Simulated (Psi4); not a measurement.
Psi4 1.11, B3LYP/def2-svp, scf_type pk: Ti(OH)2(OMe)2 (C[O][Ti]([OH])([OH])[O]C), 15 atoms. The geometry is a generated start, not checked to be a minimum at this level.

* **task**: energy
* **method**: b3lyp
* **basis**: def2-svp
* **memory**: 7 GB
* **e_convergence**: 1e-08
* **d_convergence**: 1e-07
* **guess**: auto, which took SAD (default)
* **diis_max_vecs**: 10 (default)
* **scf_initial_accelerator**: adiis (default)
* **dft_radial_points**: 75 (default)
* **dft_spherical_points**: 302 (default)
* **basis functions**: 155
* **grid points**: 320840

```xyz
15

Ti     0.6260     0.4067     0.7161
O      1.8226     1.4165     1.4525
H      2.2192     2.2525     1.1978
O     -0.8333     0.4118     1.6703
H     -0.9566     0.8487     2.5204
O      1.1669    -1.2433     0.5709
C      0.3209    -2.1742    -0.0323
H      0.2711    -2.0022    -1.1226
H      0.7121    -3.1878     0.1405
H     -0.6978    -2.1114     0.3955
O      0.2477     1.0114    -0.8570
C     -0.9764     1.0769    -1.5235
H     -1.5557     1.9464    -1.1744
H     -0.7995     1.1862    -2.6038
H     -1.5672     0.1618    -1.3503
```

The reference run uses exact four-centre integrals (scf_type = pk). One run each, on a shared machine, so no times are given.

Settings tried, all else as in the reference:
- scf_type = cd, cholesky_tolerance = 1e-06
- scf_type = cd, cholesky_tolerance = 0.01
- scf_type = dfdirj+snlink
- scf_type = cd, cholesky_tolerance = 0.001
- scf_type = dfdirj+link
- scf_type = cd, cholesky_tolerance = 1e-05
- scf_type = dfdirj+cosx
- scf_type = dfdirj+cosx, cosx_radial_points_final = 25, cosx_spherical_points_final = 50
- scf_type = dfdirj+cosx, cosx_radial_points_final = 50, cosx_spherical_points_final = 194
- scf_type = cd, cholesky_tolerance = 0.0001 (default)
- scf_type = dfdirj+cosx, cosx_radial_points_final = 75, cosx_spherical_points_final = 302
- scf_type = mem_df

Which settings reproduce the reference to 1.0 meV/atom in energy?

Within it: scf_type = cd, cholesky_tolerance = 1e-06; scf_type = dfdirj+cosx, cosx_radial_points_final = 75, cosx_spherical_points_final = 302; scf_type = dfdirj+cosx, cosx_radial_points_final = 50, cosx_spherical_points_final = 194; scf_type = mem_df; scf_type = dfdirj+snlink; scf_type = dfdirj+link; scf_type = cd, cholesky_tolerance = 1e-05. At the edge (between 0.75 and 1.33 times the tolerance): scf_type = dfdirj+cosx. Outside: scf_type = cd, cholesky_tolerance = 0.0001 (default); scf_type = dfdirj+cosx, cosx_radial_points_final = 25, cosx_spherical_points_final = 50; scf_type = cd, cholesky_tolerance = 0.001; scf_type = cd, cholesky_tolerance = 0.01.

```csv
setting,energy against the reference
"scf_type = cd, cholesky_tolerance = 1e-06",−0.028 meV/atom
"scf_type = dfdirj+cosx, cosx_radial_points_final = 75, cosx_spherical_points_final = 302",−0.054 meV/atom
"scf_type = dfdirj+cosx, cosx_radial_points_final = 50, cosx_spherical_points_final = 194",−0.055 meV/atom
scf_type = mem_df,−0.086 meV/atom
scf_type = dfdirj+snlink,−0.24 meV/atom
scf_type = dfdirj+link,−0.25 meV/atom
"scf_type = cd, cholesky_tolerance = 1e-05",−0.34 meV/atom
scf_type = dfdirj+cosx,+1.3 meV/atom
"scf_type = cd, cholesky_tolerance = 0.0001 (default)",−1.7 meV/atom
"scf_type = dfdirj+cosx, cosx_radial_points_final = 25, cosx_spherical_points_final = 50",+2.1 meV/atom
"scf_type = cd, cholesky_tolerance = 0.001",−5.4 meV/atom
"scf_type = cd, cholesky_tolerance = 0.01",−9.5 meV/atom
```

Total energies are compared; such shifts often cancel in part in energy differences. The DFDIRJ builders fit J, which adds its shift to that of exchange. Psi4 runs the final COSX grid once, on the density of the start grid. No test of the SCF solution's stability was run. Also tried and not ranked: scf_type = direct (same energy as a listed run). The tolerance is a choice made for this comparison.
